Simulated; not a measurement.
Start from BAs in the zinc blende structure (space group F-43m, No. 216; a = 4.768 Å). Axes: x, y, z lie along the cube axes.

Computed with PBEsol, no spin-orbit coupling.

Base values:

```
Property                            Result
---------------------  -------------------
Band gap                           1.08 eV
Valence-band top at Γ  0.00, 0.00, 0.00 eV
```

Now apply this change: a pure shear with ε_xy = ε_yx = 0.0029, atoms relaxed at fixed cell.

**Question.** Predict the new band gap, stress and valence-band top at Γ.

**Answer.** The band gap drops by 0.03 eV (1.08 eV → 1.05 eV); the stress (xx, yy, zz, yz, xz, xy; compression positive) amounts to (0.00, 0.00, 0.00, 0.00, 0.00, -0.87) GPa; the valence-band top at Γ (three highest levels, from the VBM) changes from 0.00, 0.00, 0.00 eV to 0.00, -0.03, -0.05 eV.

The cells carry an imposed strain or load. No phonon test of stability was made.
